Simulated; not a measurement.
Levels about the gap of amorphous Zr$_{16}$O$_{32}$ (48 atoms in a cell of 612 Å³, 5.35 g/cm³; zone centre alone, so wide bands show as single levels with stretches between that a denser mesh fills), at the geometry that PBE relaxed, where it gives -0.1 GPa on a denser mesh. The participation number counts the atoms over which a state spreads; weights are charges in smoothed Voronoi cells. The levels come from a single point, so bond lengths are those of that geometry. Method of the levels: PBE, scalar-relativistic without spin-orbit coupling. Sampling: the zone centre alone; Fermi-Dirac width 0.02 eV; no spin polarisation. At PBE the highest filled level is more localised than the others near the gap, but still spreads over about 9 of the 48 atoms, so it is no state of a single atom.

Preparation: random packing, a CHGNet melt and quench, and a DFT relaxation. O atoms were pushed apart under 1.9 Å during the dynamics, to hinder bonds among them. It is the lowest in DFT energy of 2 quenches. It is a model cell: composition and starting density were chosen by hand, and all elements were melted together. No dispersion term was used. Its density started from a set value of 4.99 and ended at 5.35 g/cm³. The quench (nominally 480 K/ps over its main leg) was far faster than any real one, so the model tends to hold more defects than a real film. Values belong to this one cell and scatter from quench to quench. The volume was free in the relaxation, at fixed shape. Stress components on the final sampling reach 3.7 GPa.

| E - E(highest filled), eV | filling | participation number | largest on | weight O | weight Zr |
|---|---|---|---|---|---|
| -0.45 | filled | 18.4 | O, 4 neighbours | 0.94 | 0.06 |
| -0.30 | filled | 19.6 | O, 3 neighbours | 0.93 | 0.07 |
| -0.28 | filled | 19.5 | O, 3 neighbours | 0.95 | 0.05 |
| -0.19 | filled | 20.1 | O, 3 neighbours | 0.95 | 0.05 |
| -0.16 | filled | 17.0 | O, 3 neighbours | 0.95 | 0.05 |
| -0.09 | filled | 14.0 | O, 3 neighbours | 0.95 | 0.05 |
| 0.00 | filled | 9.4 | O, 3 neighbours | 0.95 | 0.05 |
| 3.72 | empty | 18.1 | Zr, 7 neighbours | 0.35 | 0.65 |
| 3.79 | empty | 17.6 | Zr, 7 neighbours | 0.33 | 0.67 |
| 3.88 | empty | 23.4 | Zr, 7 neighbours | 0.35 | 0.65 |
| 3.97 | empty | 20.6 | Zr, 7 neighbours | 0.34 | 0.66 |
| 4.11 | empty | 15.7 | Zr, 7 neighbours | 0.35 | 0.65 |
| 4.13 | empty | 20.4 | Zr, 7 neighbours | 0.31 | 0.69 |
| 4.18 | empty | 21.3 | Zr, 7 neighbours | 0.33 | 0.67 |

Most localised among these is the filled level at +0.00 eV, on a O atom, which has 3 neighbours (Zr 2.09 Å, Zr 2.15 Å, Zr 2.28 Å).
